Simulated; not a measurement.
# A computed series for AlN: thickness series

The reference is AlN in the zinc blende structure (space group F-43m, No. 216; a = 4.403 Å). Axes: x, y, z lie along the cube axes.

Free-standing slabs (2 atom(s) a layer) normal to [110] with 15 Å of vacuum; in-plane cell held at bulk.

All numbers come from Kohn–Sham DFT with the PBE functional, run with PAW and 420 eV plane waves, scalar-relativistic without spin-orbit coupling.

Notes on the quantities. excess energy per area of both faces: slab less bulk energy over the cell's area: twice a surface energy.

```csv
variant,smallest direct gap,band gap,excess energy per area of both faces
base,3.98 eV,3.31 eV,–
1 layer,2.55 eV,1.21 eV,–
2 layers,3.19 eV,2.86 eV,3.53 J/m²
3 layers,2.12 eV,1.59 eV,4.62 J/m²
4 layers,2.67 eV,2.45 eV,4.40 J/m²
5 layers,2.68 eV,2.28 eV,4.46 J/m²
6 layers,2.86 eV,2.57 eV,4.45 J/m²
7 layers,2.74 eV,2.53 eV,4.45 J/m²
```

Slab and bulk use different k-meshes, which limits the precision of the excess energy. No phonon test of stability was made. This is not the structure that AlN has at room temperature and ambient pressure.
